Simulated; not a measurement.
Base system: MgF$_{2}$ in the rutile structure (space group P4_2/mnm, No. 136; a = 4.639 Å, c = 3.062 Å). Axes: x, y, z lie along a, b, c of the conventional cell.

The change: a pure shear with ε_yz = ε_zy = 0.0080; the atoms relax in the strained cell.

Levels (PAW): PBEsol (420 eV, no SOC); r2SCAN (500 eV, no spin-orbit coupling); HSE06 (420 eV, scalar-relativistic without spin-orbit coupling).

At the geometry relaxed with PBEsol, these levels gave the following band gaps, in shuffled order: (a) 6.89 eV, (b) 7.98 eV, (c) 9.38 eV.

Q: Match each gap to its level.

A: (a) PBEsol; (b) r2SCAN; (c) HSE06.

Single points use the geometry relaxed with PBEsol. No phonon test of stability was made. The base started in Pnnm and relaxed to P4_2/mnm at this level.
